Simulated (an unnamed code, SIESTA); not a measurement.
LaZn2 (Imma, 6 atoms in the cell) computed with different codes at matched settings

Self-consistent single point.

```
CELL_PARAMETERS angstrom
     -2.29997     3.74150     3.68488
      2.29997    -3.74150     3.68488
      2.29997     3.74150    -3.68488
ATOMIC_POSITIONS crystal
  La 0.79205 0.54205 0.25000
  La 0.20795 0.45795 0.75000
  Zn 0.77346 0.83618 0.93728
  Zn 0.22654 0.16382 0.06272
  Zn 0.39890 0.83618 0.56272
  Zn 0.60110 0.16382 0.43728
```

Shared settings, as the unnamed code writes them: kpoints.mp_grid.grid = 4 4 4; magnetization.spin_orbit = true; scf.occupations.method = fermi_dirac; scf.occupations.width = 0.0073 Ry. Potentials and cutoffs stand in the table.

```json
[
 {"code": "unnamed code", "model": "PBEsol with spin-orbit coupling, PAW files made with PBE", "pressure (GPa)": "0.31", "largest force (eV/Å)": "0.098", "cutoff": "30.9 Ry"},
 {"code": "SIESTA", "model": "GGA PBEsol with spin-orbit coupling, numerical atomic orbitals DZP, PseudoDojo PBEsol fully relativistic norm-conserving potentials (rewritten from UPF to PSML)", "pressure (GPa)": "–", "largest force (eV/Å)": "0.199", "cutoff": "grid 300 Ry"}
]
```

Size of the force on each atom (eV/Å): Sizes of forces hide their directions.

```csv
code,La1,La2,Zn3,Zn4,Zn5,Zn6
unnamed code,0.098,0.098,0.023,0.023,0.023,0.023
SIESTA,0.076,0.076,0.199,0.199,0.197,0.197
```

A dash marks a value that a program does not give, or that is left out as unsure.

The spread over the programs that give each value: largest force within 0.101 eV/Å.

SIESTA uses small atom-centred bases, whose incompleteness enters pressures, forces and empty levels differently from a plane-wave cutoff.

The shared mesh is coarse (it stands for a supercell whose shortest vector is 18 Å), so the values are not converged in it.

The starting cell comes from a database of computed structures (which also holds hypothetical and non-ambient phases and stackings), without a prior relaxation at this level. Its lattice was rescaled by a random factor within 2.5 % of one.

Keys are those of the unnamed code.
